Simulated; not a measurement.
Base system: Li3N (space group P6/mmm, No. 191; a = 3.634 Å, c = 3.865 Å). Axes: x lies along a and z along c of the hexagonal cell.

(Cell as relaxed with PBE.)

Levels (PAW): PBE (420 eV, spin-orbit coupling left out); r2SCAN (500 eV, spin-orbit coupling left out).

Each level relaxes its own structure.

| base | PBE | r2SCAN |
|---|---|---|
| volume per atom | 11.05 Å³ | 10.88 Å³ |
| lattice parameter a | 6.868 bohr | 6.821 bohr |
| band gap | 1.06 eV | 1.48 eV |

Now apply this change: biaxial strain +1.58 %, plane normal [001], relaxed out of plane (Cartesian); in-plane vectors clamped, the third vector and the atoms free.

| quantity | PBE | r2SCAN |
|---|---|---|
| gap character | indirect, A → Γ | indirect, A → Γ |
| shortest interatomic distance | 3.646 bohr | 3.638 bohr |
| shift of the gap caused by the change | -0.04 eV | -0.04 eV |

PBE's shortest interatomic distance lies 0.008 bohr above r2SCAN's (0.2 %); the two agree on the gap character and shift of the gap caused by the change. Neither level is exact; r2SCAN is the comparison here, not a measurement.

Stability against distortions was not tested.
